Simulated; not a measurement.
A periodic model of amorphous Hf39O80 on germanium (001): the first 56 atoms (Ge56) started as the crystal, and the film has two interfaces. The film was packed at random, melted and quenched by ab initio MD while the crystal's atoms were held, annealed with the faces free, and all was then relaxed with DFT. The hot cell started wider than the set density and was brought back towards it in steps. It is a model cell: composition and starting density were chosen by hand. No dispersion term was used. The lateral cell is the crystal's; c was relaxed. The relaxation (PBE, scalar-relativistic without spin-orbit coupling (plane waves to 420 eV, PAW)) ran on the zone centre alone; on a 2×2×1 Γ-centred mesh force components of up to 0.20 eV/Å and stress components of up to 0.5 GPa stay. A PBE run seeded with moments lost them. It is one small, fast-quenched sample.

```xyz
175
Lattice="11.5200 0.0000 0.0000 0.0000 11.5200 0.0000 0.0000 0.0000 23.1486" Properties=species:S:1:pos:R:3 pbc="T T T"
Ge     1.0281     3.9236     0.5112
Ge     4.9143     2.1849     0.4366
Ge     1.0203    10.2697    23.0269
Ge     4.2697     7.5809     0.5213
Ge     6.7250     4.2578     0.1167
Ge     9.8005     1.4252     0.0607
Ge     8.0013    10.9552     0.3647
Ge    10.4356     7.4345     0.3912
Ge    11.3000     0.1664     1.6114
Ge     2.9009     2.9564     1.8927
Ge     0.2951     5.9398     1.7588
Ge     2.7552     9.2487     1.5535
Ge     6.0580     0.3538     1.6931
Ge     8.6224     3.1459     1.4897
Ge     5.7897     5.9791     1.7422
Ge     8.7194     8.9073     1.6178
Ge     1.3834     1.4441     3.1037
Ge     4.2532     4.6715     3.2450
Ge     1.6268     7.5423     3.1066
Ge     4.4225    10.4436     2.9932
Ge     7.3776     1.7994     3.1697
Ge    10.0790     4.5904     2.9441
Ge     7.2411     7.4897     3.1137
Ge    10.0950    10.2360     3.2267
Ge    11.5098     3.1101     4.3762
Ge     2.9930     0.2189     4.5337
Ge     0.1270     8.8658     4.5724
Ge     2.9035     6.1573     4.7208
Ge     5.8071     3.1818     4.5104
Ge     8.6503     0.2369     4.6285
Ge     5.7423     8.9392     4.5322
Ge     8.7099     5.9859     4.4613
Ge     1.4001     4.5445     5.9024
Ge     4.3248     1.7723     5.9075
Ge     1.6169    10.2741     5.9765
Ge     4.4035     7.5687     6.1926
Ge     7.2885     4.5977     5.9499
Ge    10.2012     1.6606     5.9203
Ge     7.0313    10.4361     6.0725
Ge    10.1850     7.3644     5.9026
Ge     0.1289     0.1909     7.2877
Ge     2.8457     3.1269     7.3017
Ge     0.0180     5.9200     7.4369
Ge     3.0471     9.1698     7.7111
Ge     5.5038     0.3907     7.5825
Ge     8.7835     3.1333     7.3140
Ge     5.6090     5.7695     7.4820
Ge     8.6706     8.8889     7.1830
Ge     1.7603     1.4025     8.7275
Ge     4.2453     4.2182     9.0343
Ge     1.4079     7.5872     8.7572
Ge     3.7095    11.1799     9.2914
Ge     7.3016     1.7004     8.6849
Ge    10.1160     4.5147     8.9002
Ge     7.4875     7.0574     8.3703
Ge    10.2909    10.0969     8.5736
Hf     9.9973     2.0272    18.9054
Hf     4.9057     7.6604    17.4640
Hf     7.3693     4.3932    17.8311
Hf     7.8482    11.1553    20.8098
Hf     5.0212     0.9329    21.1036
Hf     5.6811     3.2627    11.5357
Hf    11.5149     5.1855    15.6940
Hf     9.9061     9.9548    18.3816
Hf     2.3458     2.8359    13.6808
Hf     1.5245     1.8686    17.3642
Hf     4.3344     9.1394    20.4058
Hf     6.9737     0.7131    13.6059
Hf     7.9035     7.6322    18.8822
Hf     1.9219     9.6251    17.4514
Hf     1.5721     0.1140    20.3260
Hf     3.6946     4.6937    22.9489
Hf     9.9175     5.8352    20.3461
Hf    11.0433     2.9790    11.3452
Hf     6.0307     6.1438    21.0281
Hf     7.1533    10.8894    16.4402
Hf     3.0833     6.2022    11.4171
Hf     6.0507     6.2273    13.1790
Hf    11.1535     8.3555    15.1252
Hf     7.9327     9.1002    12.9145
Hf     4.2015     3.9891    19.0625
Hf     4.0161     0.3473    12.2005
Hf     0.5727     8.2825    20.4523
Hf     4.0590     9.2252    14.2782
Hf     9.3564    11.2143    10.8395
Hf     3.0229     5.9867    14.6216
Hf    11.3050     8.4576    11.3181
Hf     5.5045     3.0420    15.5080
Hf     8.3625     3.7917    13.9767
Hf     0.8387     3.2439    20.9879
Hf     1.6656     5.8328    18.6829
Hf     8.7759     5.8116    11.3711
Hf    10.7974     1.7340    14.9065
Hf     8.0712     7.3783    15.5838
Hf     0.9943    10.7842    13.0901
O      7.6804    10.5089    14.6293
O      6.3423     1.0645    15.7238
O      6.4731     2.7929    13.6389
O      1.8490     4.4271    15.1626
O     10.0830     7.9044    19.5609
O      7.9371     6.6548    20.7327
O      0.2698     2.6332    13.1839
O      2.9739     9.9583    12.7539
O      9.6213     0.2471    19.7765
O      8.1346     9.6017    19.4857
O      0.0023    10.6503    11.4113
O      2.7553     3.2915    17.7291
O      3.7854     2.5653    12.1135
O      1.6411     7.5472    10.6761
O      7.3983     7.3081    11.8863
O      5.8795    10.5187    20.7599
O      3.0200     5.5228     9.5777
O     11.4280     9.4955    16.7926
O      5.4417     3.5712    17.4460
O      2.0972     0.0313    18.0926
O     10.2093     3.8218    15.0502
O      9.8666     1.5199    11.3117
O      2.1637     4.2842    19.9878
O      3.4477    11.0765    20.6791
O     11.4619     8.6500    22.4528
O     10.1010     6.6908    15.7325
O      3.6618     6.0166    18.2241
O      8.2229     0.2984     9.3486
O      6.9414     1.3530    20.8614
O      6.8752     2.8224    10.0444
O     10.4701     3.7207    20.2198
O      8.7488     8.5775    17.1763
O      0.4408     8.7719    13.2990
O      0.2884     4.9617    17.5867
O      2.5967     9.8077    15.5730
O      0.4493     6.2204    20.3306
O      2.2127     0.8630    12.9677
O      2.3540     5.0091    12.7918
O      5.1437    10.8991    13.6930
O      6.1483     4.9441    19.4151
O      6.7909     6.7013    17.1350
O      5.8088     7.7514    19.4621
O      4.3344     4.9446    21.1155
O      4.8892     5.0546    14.5956
O      8.8188     1.7229    14.0828
O      8.6389     5.8882     9.3392
O      8.8143     5.7169    18.5313
O      8.2945     2.8162    18.4817
O      1.3649     7.8242    18.4181
O      5.0342     7.8103    21.9289
O      9.6573     4.2262    12.3268
O      0.2983    10.1298    19.4906
O      9.9864     6.2361    22.2714
O      2.9010     6.4099     0.0831
O      1.6180     1.5588    21.6685
O      2.4856     8.5342    20.8697
O      5.9000     9.3573    16.7701
O      9.3714     9.1617    11.4698
O      8.9027    11.2941    17.2857
O      1.1254     6.9193    15.1835
O     11.4113     8.6504     9.2090
O     10.4557     6.7318    11.7091
O      1.2948     1.8218    15.3905
O      0.6240     1.8193    19.3586
O     10.8877     1.8855    17.0688
O      7.1815     4.6541    12.2564
O      7.8637     5.8601    14.2885
O      3.9061     7.5187    15.7250
O      9.2764     8.5305    14.2682
O     11.1329    11.3391    14.3791
O      4.9408     5.4043    11.6207
O      4.3206     2.1752    19.8472
O      3.9136     7.3349    13.1324
O      3.7327     9.0885    18.4098
O      6.4582     8.0785    14.2113
O      5.8437     1.1362    11.8863
O      0.9345     2.3416    10.0923
O      3.8206     2.3232    14.8986
O      7.4880     3.8847    15.8710
O      7.7890    10.9785    12.1611
```

Neighbours within Ge-Ge 2.81 Å, Ge-Hf 2.99 Å, Ge-O 2.23 Å, Hf-Hf 3.34 Å, Hf-O 2.74 Å, O-O 1.58 Å count as bonded. Two cations that share two anions don't count as bonded, nor two that share one unless they lie closer than Ge-Ge 2.57 Å, Ge-Hf 2.91 Å, Hf-Hf 3.25 Å. Bonds from atoms of the crystal to atoms of the film: 14 Ge-O, 7 Ge-Hf.

At PBE the highest filled and lowest empty level of the cell lie 0.25 eV apart on a 2×2×1 Γ-centred mesh and 0.41 eV at the zone centre alone. Single points at the zone centre follow on the same geometry (r2SCAN at 500 eV; exact exchange cut at the cell's faces). Shares are charges in the atoms' smoothed Voronoi cells, summed over 1 Å slices within the crystal's planes.

Question: What gap do r2SCAN and HSE06 give at the zone centre, and where do the two edge levels lie?

Answer: 
```
functional  gap at the zone centre (eV)  share of the highest filled level in the crystal's slices  share of the lowest empty level there
----------  ---------------------------  ---------------------------------------------------------  -------------------------------------
PBE                                0.41                                                       0.89                                   0.90
r2SCAN                             0.48                                                       0.88                                   0.91
HSE06                              0.75                                                       0.89                                   0.92
```
At HSE06 the highest filled level lies in the crystal and the lowest empty one in the crystal. With both there, this is a gap of the thin crystal layer with its faces, not of the bulk crystal.
